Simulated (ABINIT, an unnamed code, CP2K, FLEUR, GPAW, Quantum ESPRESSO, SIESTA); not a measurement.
# TaSeS (P3m1, 3 atoms in the cell) computed with different codes at matched settings

Self-consistent single point.

```yaml
crystal:
  lattice:
    - [3.45908, 0.00000, 0.00000]
    - [-1.72954, 2.99565, 0.00000]
    - [0.00000, 0.00000, 6.44795]
  atoms:
    - { symbol: Ta, position: [0.00000, 0.00000, 0.01060] }
    - { symbol: Se, position: [0.66667, 0.33333, 0.74391] }
    - { symbol: S, position: [0.33333, 0.66667, 0.24549] }
```

All programs got the same cell, k-point mesh and kind of occupations (in the unnamed code's words: kpoints.mp_grid.grid = 9 9 4; scf.occupations.method = gaussian; scf.occupations.width = 0.02 Ry); potentials, basis and cutoffs are each program's usual ones.

```json
[
 {"code": "GPAW", "model": "PBEsol, GPAW PAW datasets PBEsol (made by gpaw-setup)", "pressure (GPa)": "-6.40", "largest force (eV/Å)": "0.706", "k-points": "43", "cutoff": "550 eV"},
 {"code": "SIESTA", "model": "GGA PBEsol, numerical atomic orbitals DZP, PseudoDojo PBEsol standard norm-conserving potentials (rewritten from UPF to PSML)", "pressure (GPa)": "-5.73", "largest force (eV/Å)": "0.730", "k-points": "167", "cutoff": "grid 300 Ry"},
 {"code": "FLEUR", "model": "PBEsol, all-electron FLAPW (FLEUR), scalar-relativistic valence", "pressure (GPa)": "–", "largest force (eV/Å)": "0.710", "k-points": "43", "cutoff": "Kmax 4.6 1/bohr"},
 {"code": "CP2K", "model": "PBEsol, GPW, DZVP-MOLOPT-SR-GTH basis, GTH-PBE potentials (GTH_POTENTIALS)", "pressure (GPa)": "-6.21", "largest force (eV/Å)": "0.742", "k-points": "163", "cutoff": "grid 500 Ry"},
 {"code": "ABINIT", "model": "PBEsol, norm-conserving pseudopotentials (PseudoDojo nc-sr-04 PBEsol standard)", "pressure (GPa)": "-6.50", "largest force (eV/Å)": "0.733", "k-points": "43", "cutoff": "86 Ry"},
 {"code": "unnamed code", "model": "PBEsol, PAW files made with PBE", "pressure (GPa)": "-6.55", "largest force (eV/Å)": "0.736", "k-points": "43", "cutoff": "default"},
 {"code": "Quantum ESPRESSO", "model": "PBEsol, GBRV 1.5 ultrasoft (PBESOL) pseudopotentials", "pressure (GPa)": "-7.06", "largest force (eV/Å)": "0.729", "k-points": "43", "cutoff": "40 Ry"}
]
```

Size of the force on each atom (eV/Å): Sizes of forces hide their directions.

```csv
code,Ta1,Se2,S3
GPAW,0.018,0.706,0.688
SIESTA,0.730,0.099,0.629
FLEUR,0.044,0.671,0.710
CP2K,0.142,0.600,0.742
ABINIT,0.009,0.725,0.733
unnamed code,0.011,0.736,0.725
Quantum ESPRESSO,0.009,0.729,0.721
```

A dash marks a value that a program does not give, or that is left out as unsure.

The spread over the programs that give each value: pressure within 1.33 GPa; largest force within 0.036 eV/Å. The latter is no sign of agreement for SIESTA, whose largest force is on Ta (0.730 eV/Å), while the other programs have theirs on Se or S and at most 0.142 eV/Å on Ta.

The starting cell comes from a database of computed structures (which also holds hypothetical and non-ambient phases and stackings), without a prior relaxation at this level. Its lattice was rescaled by a random factor within 2.5 % of one. On the unnamed code's run: Spin-orbit coupling is off. Spin polarisation is off; with an odd number of electrons in the cell that forces a metal, and a magnetic state may lie lower. In the base run, with a pressure of about -7 GPa the cell is away from its equilibrium volume at this level.

### Question
Why do the programs differ, and what cannot be compared?

### Answer
Differences of this kind can come from the potentials, where these differ, and from what each basis and cutoff leave unconverged. The valence holds different numbers of electrons (GPAW 25, SIESTA 35, FLEUR 49, CP2K 25, ABINIT 35, the unnamed code 35, Quantum ESPRESSO 25). The zero of total energies and Fermi levels follows the potentials and each program's conventions, so they are not compared here. SIESTA and CP2K use small atom-centred bases, whose incompleteness enters pressures, forces and empty levels differently from a plane-wave cutoff. FLEUR treats all electrons, but the usual bases taken here (sphere radii, linearisation, local orbitals, empty states) were not tested for convergence, so the values are no reference for the others. The unnamed code's pressure is given at a fixed set of plane waves, as the other plane-wave codes print theirs. The unnamed code's smearing width was typed in Ry to four decimals, so it matches the others to well under one per cent (0.02 against 0.019992 Ry). The programs reduce the same mesh by symmetry to different extents, which changes the work and not the result. In the force vectors, SIESTA (by 0.826) and CP2K (by 0.152) lie more than 0.08 eV/Å from the median of the plane-wave programs.

Left out of this page: Elk (not drawn, or without a comparable value).

Keys are those of the unnamed code.
